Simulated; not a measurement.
Start from BP in the zinc blende structure (space group F-43m, No. 216; a = 4.548 Å). Axes: x, y, z lie along the cube axes.

Method: PBE/PAW, spin-orbit coupling left out.

Strains are applied to the cell and any free atomic positions relax.

One change was made to it. Results:

```csv
quantity,base,after
shortest interatomic distance,196.9 pm,196.5 pm
energy relative to the base (free energy F),0 meV/atom,+0.9 meV/atom
band gap,1.25 eV,1.19 eV
smallest direct gap,3.39 eV,3.25 eV
```

Task: What was done to the base?
A. tensor shear ε_xy = +0.86 %
B. tensor shear ε_xy = +1.43 %
C. tensor shear ε_xy = +1.14 %
D. tensor shear ε_xy = +0.57 %

Result: D, tensor shear ε_xy = +0.57 %. For comparison, the band gap in the other runs: tensor shear ε_xy = +1.43 % gives 1.04 eV; tensor shear ε_xy = +0.86 % gives 1.15 eV; tensor shear ε_xy = +1.14 % gives 1.10 eV.

No phonon test of stability was made.
